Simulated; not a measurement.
## A computed series for hypothetical zinc blende PbTe: response to strain

The reference is PbTe in the zinc blende structure (space group F-43m, No. 216; a = 7.284 Å; a hypothetical phase, not in the database extracts checked). Axes: x, y, z lie along the cube axes.

Strains are applied to the cell and any free atomic positions relax.

Levels (PAW): r2SCAN (500 eV, no spin-orbit coupling); HSE06 (420 eV, no SOC).

Band gaps by level, all at the geometries relaxed with r2SCAN:

```tsv
case	r2SCAN	HSE06
base	0.75 eV	0.97 eV
uniaxial strain ε_yy = −1.30 %	0.66 eV	?
strain tensor (xx, yy, zz, yz, xz, xy) = (+0.97, −1.94, +0.87, −0.25, +0.34, −0.08) %	0.64 eV	?
```

**Question.** Some entries are withheld; estimate them.

**Answer.** 
- uniaxial strain ε_yy = −1.30 %, HSE06: 0.88 eV
- strain tensor (xx, yy, zz, yz, xz, xy) = (+0.97, −1.94, +0.87, −0.25, +0.34, −0.08) %, HSE06: 0.86 eV

Single points use the geometry relaxed with r2SCAN. The hybrid gap comes from the SCF mesh plus the semilocal run's edge points and a few special points and is an upper bound. With Pb and Te present, leaving out spin-orbit coupling can change the band edges. Whether these cells are dynamically stable was not tested.
